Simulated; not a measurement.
Start of a relaxation of Ga(P,As) alloy cell Ga16As11P5 (zinc blende start), prepared with a machine-learned potential:

```yaml
crystal:
  lattice:
    - [-5.66747, 5.66752, 5.66768]
    - [5.66793, -5.66802, 5.66864]
    - [5.66879, 5.66934, -5.66818]
  atoms:
    - { symbol: Ga, position: [0.99997, 0.24968, 0.74037] }
    - { symbol: Ga, position: [0.99913, 0.50092, 0.51069] }
    - { symbol: Ga, position: [0.00007, 0.75009, 0.25034] }
    - { symbol: Ga, position: [0.24941, 0.98773, 0.74901] }
    - { symbol: Ga, position: [0.00051, 0.00155, 0.00089] }
    - { symbol: Ga, position: [0.24968, 0.26009, 0.51038] }
    - { symbol: Ga, position: [0.25954, 0.50989, 0.25868] }
    - { symbol: Ga, position: [0.48906, 0.73952, 0.73979] }
    - { symbol: Ga, position: [0.25138, 0.75044, 0.98989] }
    - { symbol: Ga, position: [0.50024, 0.98876, 0.50021] }
    - { symbol: Ga, position: [0.51099, 0.26053, 0.26118] }
    - { symbol: Ga, position: [0.73740, 0.49914, 0.73859] }
    - { symbol: Ga, position: [0.50056, 0.50097, 0.98887] }
    - { symbol: Ga, position: [0.74001, 0.73916, 0.50027] }
    - { symbol: Ga, position: [0.76177, 0.01150, 0.26096] }
    - { symbol: Ga, position: [0.75130, 0.25019, 0.00010] }
    - { symbol: As, position: [0.25053, 0.50037, 0.99806] }
    - { symbol: P, position: [0.24831, 0.74390, 0.74524] }
    - { symbol: As, position: [0.25158, 0.00221, 0.50188] }
    - { symbol: As, position: [0.49944, 0.24996, 0.99988] }
    - { symbol: As, position: [0.25318, 0.25367, 0.25507] }
    - { symbol: P, position: [0.49748, 0.50158, 0.74584] }
    - { symbol: P, position: [0.50063, 0.74754, 0.50353] }
    - { symbol: As, position: [0.74578, 0.99592, 0.99751] }
    - { symbol: As, position: [0.50152, 0.00074, 0.25080] }
    - { symbol: As, position: [0.74905, 0.25057, 0.74709] }
    - { symbol: P, position: [0.75216, 0.50159, 0.50313] }
    - { symbol: As, position: [0.99812, 0.74748, 0.99583] }
    - { symbol: As, position: [0.74887, 0.75008, 0.25144] }
    - { symbol: As, position: [0.99805, 0.99720, 0.74673] }
    - { symbol: P, position: [0.00268, 0.25613, 0.50249] }
    - { symbol: As, position: [0.00160, 0.50091, 0.25525] }
```

Method: PBE (plane waves to 420 eV, PAW). Spin–orbit coupling is left out. Its k-point mesh 3×3×3, Fermi–Dirac width 0.01 eV.

Held fixed: nothing of the cell; free forces relaxed under 0.03 eV/Å.

**Question.** What does it relax into, and how much energy is released?

**Answer.** The energy falls by 0.074 eV, and the end has space group P1.

```yaml
crystal:
  lattice:
    - [-5.66753, 5.66767, 5.66742]
    - [5.66830, -5.66818, 5.66870]
    - [5.66926, 5.66991, -5.66793]
  atoms:
    - { symbol: Ga, position: [0.00005, 0.24978, 0.74362] }
    - { symbol: Ga, position: [0.99926, 0.50080, 0.50744] }
    - { symbol: Ga, position: [0.00001, 0.75005, 0.25028] }
    - { symbol: Ga, position: [0.24937, 0.99133, 0.74950] }
    - { symbol: Ga, position: [0.00064, 0.00162, 0.00056] }
    - { symbol: Ga, position: [0.25014, 0.25684, 0.50731] }
    - { symbol: Ga, position: [0.25644, 0.50670, 0.25585] }
    - { symbol: Ga, position: [0.49247, 0.74285, 0.74346] }
    - { symbol: Ga, position: [0.25115, 0.75067, 0.99288] }
    - { symbol: Ga, position: [0.49982, 0.99222, 0.49976] }
    - { symbol: Ga, position: [0.50756, 0.25741, 0.25811] }
    - { symbol: Ga, position: [0.74096, 0.49895, 0.74182] }
    - { symbol: Ga, position: [0.50051, 0.50085, 0.99213] }
    - { symbol: Ga, position: [0.74296, 0.74226, 0.49979] }
    - { symbol: Ga, position: [0.75791, 0.00761, 0.25752] }
    - { symbol: Ga, position: [0.75139, 0.25035, 0.00002] }
    - { symbol: As, position: [0.25102, 0.50093, 0.99829] }
    - { symbol: P, position: [0.24893, 0.74596, 0.74696] }
    - { symbol: As, position: [0.25119, 0.00125, 0.50197] }
    - { symbol: As, position: [0.49977, 0.25002, 0.99994] }
    - { symbol: As, position: [0.25281, 0.25359, 0.25470] }
    - { symbol: P, position: [0.49791, 0.50097, 0.74693] }
    - { symbol: P, position: [0.50004, 0.74789, 0.50203] }
    - { symbol: As, position: [0.74688, 0.99688, 0.99806] }
    - { symbol: As, position: [0.50187, 0.00087, 0.25098] }
    - { symbol: As, position: [0.74900, 0.25010, 0.74708] }
    - { symbol: P, position: [0.75090, 0.50102, 0.50204] }
    - { symbol: As, position: [0.99800, 0.74777, 0.99594] }
    - { symbol: As, position: [0.74890, 0.75011, 0.25107] }
    - { symbol: As, position: [0.99812, 0.99718, 0.74691] }
    - { symbol: P, position: [0.00207, 0.25423, 0.50213] }
    - { symbol: As, position: [0.00192, 0.50092, 0.25492] }
```
